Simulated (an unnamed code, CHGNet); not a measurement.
For ZnCl2 (I-42d, No. 122), the machine-learned potential CHGNet 0.3.0 (trained on PBE and PBE+U data) gives:

- lattice parameter a = 5.812 Å
- lattice parameter c = 10.463 Å

### Question
What does PBE-D4 (PAW; the unnamed code) give for the same quantities?

### Answer

- lattice constant a: 5.356 Å (falls by 7.8 %)
- lattice parameter c: 10.333 Å (decreases by 1.2 %)

Changes are worked out from the printed values.

Unless a cell is named, each level is at its own relaxed cell (CHGNet 0.3.0 29.46, PBE-D4 24.70 Å³/atom).

The unnamed code's density-functional and Hartree–Fock values are scalar-relativistic unless marked +SOC, with PAW data made under PBE.
